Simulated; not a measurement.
A structure of Ni, three planes-slab on fcc Rh, six planes-slab (a run towards one local minimum of the spacing) (layers strained to one cell; started ferromagnetic) off equilibrium:

```
CELL_PARAMETERS angstrom
      2.66548     0.00000     0.00000
     -1.33274     2.30838     0.00000
      0.00000     0.00000    35.23200
ATOMIC_POSITIONS crystal
  Rh 0.33333 0.66667 0.25545
  Rh 0.66667 0.33333 0.31779
  Rh 0.00000 0.00000 0.38013
  Rh 0.33333 0.66667 0.44247
  Rh 0.66667 0.33333 0.50481
  Rh 0.00000 0.00000 0.56715
  Ni 0.66667 0.33333 0.63102
  Ni 0.33333 0.66667 0.68778
  Ni 0.00000 0.00000 0.74455
```
Starting moments (μB, in the order of the record's atoms Rh Rh Rh Rh Rh Rh Ni Ni Ni): 0.0 0.0 0.0 0.0 0.0 0.0 0.7 0.7 0.7.

All values below come from PBE+D3(BJ) (plane waves to 420 eV, PAW). No spin–orbit coupling. Its k-point mesh 18×18×1, Fermi–Dirac width 0.05 eV. A dipole correction is on.

Question: What forces act on the atoms (eV/Å, in the order given)?

Answer: 
```tsv
atom	Fx	Fy	Fz
Rh1	0.000	0.000	0.168
Rh2	0.000	0.000	-0.069
Rh3	0.000	0.000	-0.190
Rh4	0.000	0.000	0.104
Rh5	0.000	0.000	0.064
Rh6	0.000	0.000	0.760
Ni7	0.000	0.000	-0.350
Ni8	0.000	0.000	0.079
Ni9	0.000	0.000	-0.566
```
